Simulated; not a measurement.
# Sensitivity of a calculation on the (110) slab of NbN (cut from a parent of space group no. 225; 24 atoms in the cell) to its settings

```yaml
crystal:
  lattice:
    - [4.40794, 0.00000, 0.00000]
    - [0.00000, 6.23378, 0.00000]
    - [0.00000, 0.00000, 17.87100]
  atoms:
    - { symbol: Nb, position: [0.00000, 0.87500, 0.27978] }
    - { symbol: Nb, position: [0.50000, 0.12500, 0.36787] }
    - { symbol: Nb, position: [0.50000, 0.62500, 0.36787] }
    - { symbol: Nb, position: [0.00000, 0.37500, 0.27978] }
    - { symbol: Nb, position: [0.00000, 0.37500, 0.45596] }
    - { symbol: Nb, position: [0.50000, 0.62500, 0.54404] }
    - { symbol: Nb, position: [0.50000, 0.12500, 0.54404] }
    - { symbol: Nb, position: [0.00000, 0.87500, 0.45596] }
    - { symbol: Nb, position: [0.00000, 0.87500, 0.63213] }
    - { symbol: Nb, position: [0.50000, 0.12500, 0.72022] }
    - { symbol: Nb, position: [0.50000, 0.62500, 0.72022] }
    - { symbol: Nb, position: [0.00000, 0.37500, 0.63213] }
    - { symbol: N, position: [0.00000, 0.62500, 0.36787] }
    - { symbol: N, position: [0.50000, 0.37500, 0.27978] }
    - { symbol: N, position: [0.50000, 0.87500, 0.27978] }
    - { symbol: N, position: [0.00000, 0.12500, 0.36787] }
    - { symbol: N, position: [0.00000, 0.12500, 0.54404] }
    - { symbol: N, position: [0.50000, 0.87500, 0.45596] }
    - { symbol: N, position: [0.50000, 0.37500, 0.45596] }
    - { symbol: N, position: [0.00000, 0.62500, 0.54404] }
    - { symbol: N, position: [0.00000, 0.62500, 0.72022] }
    - { symbol: N, position: [0.50000, 0.37500, 0.63213] }
    - { symbol: N, position: [0.50000, 0.87500, 0.63213] }
    - { symbol: N, position: [0.00000, 0.12500, 0.72022] }
```

Base run A: PBE, PAW files run with an electronic-structure code, self-consistent single point.

Its settings: basis.ecutwfc = 30.9 Ry; kpoints.mp_grid.grid = 7 5 1; hamiltonian.xc = pbe; hamiltonian.pseudopotentials = {kind: paw} (the program's default PAW files); scf.occupations.method = methfessel_paxton; scf.occupations.width = 0.0147 Ry.

The starting cell comes from a database of computed structures (which also holds hypothetical and non-ambient phases and stackings), without a prior relaxation at this level. The slab is cut from that crystal, and its faces are unrelaxed. Its lattice was rescaled in the plane by a random factor within 2.5 % of one. Spin polarisation is off. In the base run, forces exceed 1 eV/Å.

ΔF is the free energy per atom less that of run A. A dash stands where there is no value to compare (another energy zero or no entropy term, no result, no spin, no clean gap, or a mesh too coarse for one). Total energies depend on the potentials, the functional and any Hubbard or dispersion term, so they are compared only between runs that share all of them.

```tsv
run	change	ΔF (meV/atom)	largest force (eV/Å)	k-points
A	base	0.00	2.237	12
B	hamiltonian.xc: pbe → pbesol; hamiltonian.dispersion: default → d4 [PBEsol-D4]	–	2.806	12
C	kpoints.mp_grid.grid: 7 5 1 → 4 3 1	0.95	2.434	6
D	kpoints.mp_grid.grid: 7 5 1 → 6 5 1; scf.occupations.width: 0.0147 Ry → 0.022 Ry	-1.52	2.229	12
E	scf.occupations.width: 0.0147 Ry → 0.022 Ry	-0.59	2.230	12
F	crystal.symmetry.detect: default → false	0.00	2.237	18
G	scf.mixing.preconditioner: default (the program chose LDOS) → resta; scf.mixing.eps_inf: default → 3	0.00	2.237	12
```

Run B against A: The largest force goes from 2.237 to 2.806 eV/Å.

Run D against A: The free energy falls by 1.5 meV/atom and the largest force hardly changes (2.237 to 2.229 eV/Å).

Keys are those of the program.
